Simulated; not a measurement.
## ZnInGaO4: Ga interstitial (started 2.08 Å from the nearest host atom), symmetric start

Start from a 21-atom supercell of ZnInGaO4 (space group R3m, No. 160; a = 3.315 Å, c = 25.754 Å (hexagonal axes)) at its relaxed geometry.

It is then changed as follows: a neutral Ga interstitial (started 2.08 Å from the nearest host atom), symmetric start, atoms relaxed at fixed cell.

Computed with PBEsol, spin-orbit coupling left out, earlier PAW set. k-mesh 3×5×5 (Γ-centred); smearing 0.01 eV (Fermi–Dirac).

- Pressure: 14.3 GPa (base 0.0 GPa)
- Gap of the supercell: zero (base 1.17 eV)
- Total moment of the cell: 0.0 μB
- Largest displacement of a host atom from its site in the perfect cell: 0.29 Å
- Final site of the added atom: 5 O at 1.99–2.52 Å, and three Zn closer than the farthest of these O

Final structure:

```xyz
22
Lattice="1.6575 0.9570 8.5848 -4.9725 2.8709 0.0000 0.0000 -5.7418 0.0000" Properties=species:S:1:pos:R:3 pbc="T T T"
In    -0.0215    -1.8691     8.3095
In    -1.6338     0.9707     8.5450
In    -3.2869    -1.9549     8.3095
Ga    -1.6345    -2.8713     5.4951
Ga    -3.3283    -0.0076     5.5379
Ga     0.0111     0.0201     5.4951
Zn     0.0297    -1.7834     2.9899
Zn    -1.7956     0.8772     3.2070
Zn    -3.1872    -1.9535     2.9899
O     -1.6225    -2.8452     3.5538
O     -3.3854    -0.0406     3.5988
O      0.0397     0.0174     3.5538
O      0.0085    -1.8924     5.5600
O     -1.6687     0.9505     5.3879
O     -3.2922    -1.9173     5.5600
O     -1.6244    -2.9530     7.4070
O     -3.2775     0.0217     7.4693
O     -0.0545     0.0697     7.4070
O     -0.0318    -1.7851     0.9526
O     -1.7087     0.9274     1.0558
O     -3.2194    -2.0059     0.9526
Ga    -0.1239    -3.8994     1.8257
```

The magnetic state is the one reached from the starting moments; the real material's order can differ, and small cells can't hold many antiferromagnetic ones. In so small a cell the defect repeats every few ångströms: this is an ordered compound, not a dilute defect. A case with no gap was solved on a k-mesh chosen for an insulator, which is coarse for it. The defect started on the symmetric site and kept its symmetry, so it may sit on a saddle. Seeded moments were not kept for Ga interstitial (started 2.08 Å from the nearest host atom). The defect cell is spin-polarised and ends with 0.0 μB.
